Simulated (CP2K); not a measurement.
Input and output of a self-consistent single point for the (001) slab of MoS2 (cut from a parent of space group no. 194; 6 atoms in the cell) (CP2K).

Computed with PBE, GPW, DZVP-MOLOPT-PBE-GTH basis, GTH-PBE potentials (POTENTIAL_UZH) in CP2K.

The change in words: vacuum of 8 angstrom (first run: 14 Å); SURFACE_DIPOLE_CORRECTION: default → T. Reference geometry:
```
MoS2
1.0
    3.14420     0.00000     0.00000
   -1.57210     2.72296     0.00000
    0.00000     0.00000    23.27670
Mo S
2 4
Direct
  0.66667   0.33333   0.63145
  0.33333   0.66667   0.36855
  0.66667   0.33333   0.43638
  0.33333   0.66667   0.69927
  0.33333   0.66667   0.56362
  0.66667   0.33333   0.30073
```

Reference input (self-consistent single point, DFT PBE, GPW, DZVP-MOLOPT-PBE-GTH basis, GTH-PBE potentials (POTENTIAL_UZH)): CUTOFF = 500 Ry; REL_CUTOFF = 50 Ry; SMEAR/METHOD = FERMI_DIRAC; ELECTRONIC_TEMPERATURE = 116.05 K; KPOINTS/SCHEME = MONKHORST-PACK 4 4 1; GAMMA_CENTERED = T; XC_FUNCTIONAL = PBE; Mo/BASIS_SET = DZVP-MOLOPT-PBE-GTH-q14; Mo/POTENTIAL = GTH-PBE-q14; S/BASIS_SET = DZVP-MOLOPT-PBE-GTH-q6; S/POTENTIAL = GTH-PBE-q6; METHOD = GPW. This run's input differs from it in these lines:

```diff
@@ -11,2 +11,4 @@
     POTENTIAL_FILE_NAME POTENTIAL_UZH
+    SURFACE_DIPOLE_CORRECTION T
+    SURF_DIP_DIR Z
     &QS
@@ -65,3 +67,3 @@
       B -1.57210000 2.72295700 0.00000000
-      C 0.00000000 0.00000000 23.27669600
+      C 0.00000000 0.00000000 17.27669400
       PERIODIC XYZ
@@ -70,8 +72,8 @@
       SCALED
-      Mo       0.66666700     0.33333300     0.63144700
-      Mo       0.33333300     0.66666700     0.36855300
-      S        0.66666700     0.33333300     0.43638100
-      S        0.33333300     0.66666700     0.69927000
-      S        0.33333300     0.66666700     0.56361900
-      S        0.66666700     0.33333300     0.30073000
+      Mo       0.66666700     0.33333300     0.67709700
+      Mo       0.33333300     0.66666700     0.32290300
+      S        0.66666700     0.33333300     0.41428700
+      S        0.33333300     0.66666700     0.76847400
+      S        0.33333300     0.66666700     0.58571300
+      S        0.66666700     0.33333300     0.23152600
     &END COORD
```

Log, with long lists cut:

```
 SCF WAVEFUNCTION OPTIMIZATION

  Step     Update method      Time    Convergence         Total energy    Change
     1 NoMix/Diag. 0.40E+00      -     4.83247144      -177.2841023206 -1.77E+02

 *******************************************************************************
 *   ___                                                                       *
 *  /   \                                                                      *
 * [ABORT]                                                                     *
 *  \___/       Dipole correction needs more vacuum space above the surface    *
   [... lines left out ...]
 * / \                                                    surface_dipole.F:207 *
 *******************************************************************************

 ===== Routine Calling Stack =====

            9 calc_dipsurf_potential
            8 qs_ks_build_kohn_sham_matrix
            7 rebuild_ks_matrix
            6 qs_ks_update_qs_env
            5 scf_env_do_scf_inner_loop
            4 scf_env_do_scf
            3 qs_energies
            2 qs_forces
            1 CP2K
Abort(1) on node 0 (rank 0 in comm 0): application called MPI_Abort(MPI_COMM_WORLD, 1) - process 0
```

The program stopped with an error at about iteration 1. 

The starting cell has typed, rounded lattice constants, without a prior relaxation at this level. The slab is cut from that crystal, and its faces are unrelaxed. Its lattice was rescaled by up to half a per cent. Values carry the incompleteness of an atom-centred basis.
